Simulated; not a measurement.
We consider β-phase GaSe (model structure), described by r²SCAN+rVV10 (plane waves, PAW).

Run with plane-wave cutoff 500 eV, 12×12×2 k mesh (along the axes of the cell as run), gaussian smearing 0.02 eV, scalar-relativistic PAW data made under PBE.

Cell (relaxed at this level):

GaSe is modelled in the hexagonal space group P6₃/mmc (No. 194), Pearson symbol hP8. Lattice parameters: a = b = 3.7538 Å, c = 16.1186 Å, α = β = 90.00°, γ = 120.00°. Ga on 4f is coordinated by 3 Se at 2.457 Å (trigonal pyramidal). Se on 4f sees 3 Ga at 2.457 Å (trigonal pyramidal). (Neighbours: up to the widest gap in distance over summed covalent radii, below 1.35, at either atom; cation-cation and far metal-metal contacts left out.)

### Question
Estimate the band gap that the calculation returns.

### Answer

band gap: 1.47 eV (on the SCF k mesh)

Spin–orbit coupling is not included.

The computed numbers hold no vibrational or temperature effects.

The result took very roughly 2.8 core-minutes.

A model structure was made by putting elements into a prototype or built by hand; here it ended with the formula and space group of a phase in our tables.

The program is a quantum-chemistry and plane-wave code.
